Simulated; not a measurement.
The reference is VBiO₄ (space group I4_1/a, No. 88; a = 5.121 Å, c = 11.623 Å). Axes: x, y, z lie along a, b, c of the conventional cell.

The values are results of DFT with r2SCAN, PAW potentials and a 500 eV plane-wave cutoff, scalar-relativistic without spin-orbit coupling, earlier PAW set, not measurements.

Before the change:

```
Item                             Value
-----------------------------  -------
Shortest interatomic distance  1.723 Å
```

Now apply this change: the cell is stretched by 1.43 % along x with no lateral relaxation; the atoms relax in the strained cell.

Question: What happens to the shortest interatomic distance, stress, energy relative to the base and largest internal atomic displacement?

Answer: The shortest interatomic distance falls by 0.0094 Å, from 1.723 Å to 1.713 Å; the stress (xx, yy, zz, yz, xz, xy; compression positive) comes out as (-2.55, -1.79, -1.20, 0.00, 0.00, 0.29) GPa; the energy goes up by 1.5 meV/atom; the largest internal atomic displacement is 0.034 Å.

Whether these cells are dynamically stable was not tested. Seeded moments were not kept for the base. The final runs are not spin-polarised.
